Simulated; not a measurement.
Reference: SrPd$_{2}$ (Fd-3m), PBEsol, DFPT electron-phonon coupling, linearised Boltzmann equation (plane waves, PAW, scalar-relativistic); geometry: relaxed with this functional, without spin-orbit coupling.

```xyz
6
Lattice="0.0000 3.8886 3.8886 3.8886 0.0000 3.8886 3.8886 3.8886 0.0000" Properties=species:S:1:pos:R:3 pbc="T T T"
Sr     5.8328     5.8328     5.8328
Sr     3.8886     3.8886     3.8886
Pd     2.9164     0.9721     2.9164
Pd     0.9721     0.9721     0.9721
Pd     0.9721     2.9164     2.9164
Pd     2.9164     2.9164     0.9721
```

| Item | Result |
|---|---|
| resistivity at 300 K | 24 μΩ·cm |

Replace Pd by Pt on the same sites and relax. What happens?

SrPt2 (Fd-3m): volume per atom 19.6 to 19.4 Å³; resistivity at 300 K rises (24 μΩ·cm to 26 μΩ·cm).

Replace Pd by Al on the same sites and relax. What happens?

SrAl₂ (Fd-3m): volume per atom 19.6 to 22.9 Å³; resistivity at 300 K falls (24 μΩ·cm to 18.0 μΩ·cm).

Moves up to 6 % count as about the same. Metals; harmonic phonons alone scatter; means over directions. Halving the electron mesh moves these values by up to 4 %; q meshes are mostly untested. Spin-orbit coupling is left out.

Formula and space group known from diffraction (Crystallography Open Database), not checked to be the room-temperature form: SrPd2 (Fd-3m). Computed structure with no diffraction record at hand here (it may be known, metastable or hypothetical): SrAl2 (Fd-3m), SrPt2 (Fd-3m). The missing spin-orbit coupling matters most for SrPt2 (Fd-3m).
